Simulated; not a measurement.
The parent structure is Pt in the fcc (Cu type) structure (space group Fm-3m, No. 225; relaxed with 0.1 eV smearing).

```
CELL_PARAMETERS angstrom
      0.00000     1.94769     1.94769
      1.94769     0.00000     1.94769
      1.94769     1.94769     0.00000
ATOMIC_POSITIONS crystal
  Pt 0.00000 0.00000 0.00000
```

Cartesian axes are those of the cell as printed.

Level of theory: LDA, no SOC.

For the base:

| Property | Value |
|---|---|
| Shortest interatomic distance | 2.754 Å |

Perturbation: the cell is compressed by 1.50 % along z with no lateral relaxation, atoms relaxed at fixed cell.

Question: How does this affect the energy relative to the base?

Answer: The energy rises by 4.1 meV/atom.

The cells carry an imposed strain or load. No phonon test of stability was made. The final runs are not spin-polarised.
